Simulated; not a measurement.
An input (PBEsol (plane waves to 420 eV, PAW, no spin-orbit coupling)):

Input:
```yaml
crystal:
  lattice:
    - [-3.7666512968, 3.7666512968, 2.8578267826]
    - [3.7666512968, -3.7666512968, 2.8578267826]
    - [3.7666512968, 3.7666512968, -2.8578267826]
  atoms:
    - { symbol: Ge, position: [0.2790504254, 0.7089524366, 0] }
    - { symbol: Ge, position: [0.2790504254, 0.2790504254, 0.5700979888] }
    - { symbol: Ge, position: [0.7089524366, 0.2790504254, 0] }
    - { symbol: Ge, position: [0.7089524366, 0.7089524366, 0.4299020112] }
    - { symbol: Ge, position: [0.0786668954, 0.5786668954, 0.5] }
    - { symbol: Ge, position: [0.5786668954, 0.0786668954, 0.5] }
    - { symbol: Ge, position: [0.1012373569, 0.1012373569, 0] }
    - { symbol: Co, position: [0.8203423479, 0.5785558607, 0.7582135128] }
    - { symbol: Co, position: [0.0621288351, 0.8203423479, 0.2417864872] }
    - { symbol: Co, position: [0.8203423479, 0.0621288351, 0.2417864872] }
    - { symbol: Co, position: [0.5785558607, 0.8203423479, 0.7582135128] }
    - { symbol: Co, position: [0.4980237366, 0.4980237366, 0] }
basis: { ecutwfc: 420, ecutrho_ratio: 4, xc_grid: 2, fft_grid_basis: typed }
kpoints: { mp_grid: { grid: [8, 8, 8] } }
hamiltonian:
  xc: pbesol
  dispersion: none
  pseudopotentials: { kind: paw }
scf: { occupations: { method: fermi_dirac, width: 0.05 }, convergence: { dr2_threshold: 0.0000000012 } }
output: { forces: true, stress: true }
```

Problem. Which symmetry and how many k-points will the program report, and about how many plane waves at Γ?

Solution. Space group I4mm (ITA 107) with 8 operations, k-points 59 of 512, and 3169 plane waves at Γ.

No phonon test of stability was made. Starting moments died away, wholly or in part, for the base; another magnetic solution may exist. All final runs are without spin polarisation. An odd electron count without spin: Co5Ge7. The cell is Co5Ge7 (space group I4mm, No. 107; run as non-magnetic).
